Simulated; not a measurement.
**How the dielectric constant ε0 (ions relaxed) of brookite TiO2 (Pbca, No. 61) moves with the method**

No measured value is used here.

```tsv
level (code)	value	cell (Å³/atom)
LDA	56.3	10.36
PBE	80.7	10.98
PBEsol	64.5	10.64
r²SCAN	(withheld)	10.72
```

### Question
Fill in the missing entries.

### Answer

- r²SCAN, value: 62.0

For crystals that are not cubic the mean over three axes is given.  LDA, PBE, PBEsol, r²SCAN: the relaxation kept the start's symmetry, and the relaxed cell has no imaginary phonon modes at Γ. Each level is taken at its own relaxed cell. Cutoffs and k meshes differ between the levels. The program's density-functional and Hartree–Fock values are scalar-relativistic unless marked +SOC, with PAW data made under PBE.
